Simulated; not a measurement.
A periodic model of amorphous Zr20O41Ag2:

```
Ag2Zr20O41
1.0
    9.24292     0.21307    -0.04005
    0.21307     9.68102    -0.23751
   -0.04005    -0.23751     9.16767
Zr O Ag
20 41 2
Cartesian
  5.07502   2.16542   7.32870
  7.84233   7.00875   2.66504
  4.56573   6.71598   5.09480
  1.89246   4.25887   6.49035
  6.60860   9.49301   4.28354
  7.86626   5.73004   5.55841
  2.64508   2.01680   1.85169
  2.54432   5.43967   2.94249
  0.59500   9.44882   1.37023
  8.70488   2.03258   6.01177
  2.05641   1.02880   7.77281
  5.91744   6.47228   8.15289
  7.99186   2.31481   0.00330
  8.76895   8.30539   7.30808
  5.94267   9.76002   0.44686
  3.88183   8.40324   2.45186
  2.67422   7.47969   8.52171
  5.75928   4.78951   1.64635
  1.21310   8.70940   4.70404
  8.92596   3.65359   3.02017
  4.09787   0.50808   7.73768
  4.69316   8.71492   4.44490
  5.16420   4.73746   8.94379
  5.91006   2.04879   0.08965
  2.13275   0.04608   0.43489
  6.37804   8.79125   2.36957
  5.90369   5.49601   6.14820
  8.33702   9.62724   5.52554
  9.33485   7.18394   5.54188
  7.22897   2.71125   7.29984
  3.05876   5.15457   4.96067
  7.69114   0.57354   1.11012
  1.74889   8.48604   6.87264
  4.07035   3.77653   2.29580
  2.76574   2.61118   0.06185
  8.12835   2.11600   4.03289
  0.39163   5.61387   2.60347
  6.78034   8.50138   7.98045
  7.30640   5.10487   3.51568
  0.75022   2.80018   7.48797
  7.63832   3.83657   1.33223
  1.32465   0.94001   5.68927
  5.67289   1.46384   5.46325
  9.08131   0.74112   8.03960
  4.65092   8.05857   0.34620
  4.17307   7.08879   7.08540
  0.44068   1.92130   1.54851
  1.91621  -0.00101   3.08900
  4.26101   0.71781   2.07930
  2.61381   7.37931   4.03852
  3.36389   2.94271   6.66167
  9.26497   4.19863   5.26410
  9.06277   8.64013   3.02268
  7.93912   6.25242   7.54251
  1.94495   5.61824   7.89440
  1.74222   3.46776   3.13019
  6.87516   7.39814   4.58343
  2.59342   7.02615   1.44644
  6.88731   6.51108   1.01028
  0.44442   7.93420  -0.01326
  4.68180   6.25646   2.93245
  4.84528   2.80256   4.05434
  0.34152   5.34853   0.25642
```

Methods: PBE, scalar-relativistic without spin-orbit coupling; r2SCAN, scalar-relativistic without spin-orbit coupling; HSE06, scalar-relativistic without spin-orbit coupling. Neutral PBE cell, which sets geometry, pressure and energy: sampling: a 2×2×2 Γ-centred mesh; Fermi-Dirac width 0.02 eV; no spin polarisation. Exact exchange is cut at the faces of this 9 Å cell, which leaves hybrid gaps a finite-size error.

It comes from a melt-quench run on a machine-learned potential (CHGNet), relaxed afterwards by DFT. O atoms were pushed apart during the dynamics, to hinder bonds among them. The hot cell started wider than the set density and was brought back towards it in steps. It is the lowest in DFT energy of 2 quenches. It is a model cell: composition and starting density were chosen by hand, and all elements were melted together. No dispersion term was used. The quench was far faster than any real one, so the model tends to hold more defects than a real film. Values belong to this one cell and scatter from quench to quench. The volume was held where the preparation left it and the shape relaxed.

Q: Give the pressure, the energy against reference phases and the spacing of the highest filled and lowest empty levels.

A: 
```json
{
 "Pressure on a 2×2×2 Γ-centred mesh": "-1.35 GPa",
 "Largest force and stress component on that mesh (the relaxation ran on the zone centre alone)": "0.09 eV/Å and 1.4 GPa",
 "Energy relative to monoclinic ZrO2 + Ag2O (Pn-3m) (lowest mix at this level among the phases computed, not always the ambient ones)": "0.158 eV/atom",
 "Level gap on a 2×2×2 Γ-centred mesh (PBE)": "3.14 eV",
 "Level gap at the zone centre (PBE)": "3.19 eV",
 "Level gap at the zone centre (r2SCAN)": "3.59 eV",
 "Level gap at the zone centre (HSE06)": "4.67 eV",
 "Distance between the nearest levels spread over more than a fifth of the atoms or a third of the atoms of their main element (six at least) (PBE, zone centre)": "3.22 eV"
}
```

Q: At PBE and the zone centre, how localised are the states just below and above the Fermi level (participation number: the atoms over which a state spreads)?

A: The highest filled state is spread over 5.2 atoms' worth, largest on Ag63, with weights by element (charge in smoothed Voronoi cells) O 0.54, Ag 0.42, Zr 0.04. The lowest empty state is spread over 23.3 atoms' worth, largest on Ag63, with weights by element (charge in smoothed Voronoi cells) O 0.42, Zr 0.41, Ag 0.17.

At PBE the levels at the filled edge of the gap are localised (band-tail or defect states).

Neighbours within Zr-Zr 3.41 Å, Zr-O 2.64 Å, Zr-Ag 3.30 Å, O-O 1.58 Å, O-Ag 2.53 Å, Ag-Ag 3.19 Å count as bonded. Two cations that share two anions don't count as bonded, nor two that share one unless they lie closer than Zr-Zr 3.32 Å, Zr-Ag 3.21 Å, Ag-Ag 3.10 Å.

Added carriers, by PBE, scalar-relativistic without spin-orbit coupling on the zone centre alone. Charged cells keep the cell fixed and stand in a uniform background, with no image correction, at a width of 0.01 eV; where the count is odd the moment is locked at 1 μB, unless the neutral cell bore moments. Each starts from the undistorted neutral geometry alone. PBE's self-interaction favours spread-out carriers, so it can miss traps that a hybrid finds.

Q: What happens at PBE when the cell takes an extra electron and the atoms relax?

A: Relaxation lowers the charged cell by 0.33 eV. The largest moves are Ag62 0.69 Å, O34 0.42 Å, O23 0.14 Å, O43 0.12 Å. The level that holds the added charge spreads over 6.8 atoms' worth, most on Ag62 (weight 0.33): a partly localised carrier. Bonds broken: O34-Ag62. Made neutral again at that geometry, the cell lies +0.85 eV from the neutral start.

Q: What happens at PBE when the cell takes a hole and the atoms relax?

A: Relaxation lowers the charged cell by 0.21 eV. The largest moves are Ag63 0.47 Å, O37 0.19 Å, O55 0.15 Å, O54 0.12 Å. The level that was emptied spreads over 5.4 atoms' worth, most on Ag63 (weight 0.37): a localised (trapped) carrier, which neighbours of that atom can share. Bonds formed: Zr15-O21, O54-Ag63, O59-Ag63, O60-Ag63. Made neutral again at that geometry, the cell lies +0.64 eV from the neutral start.
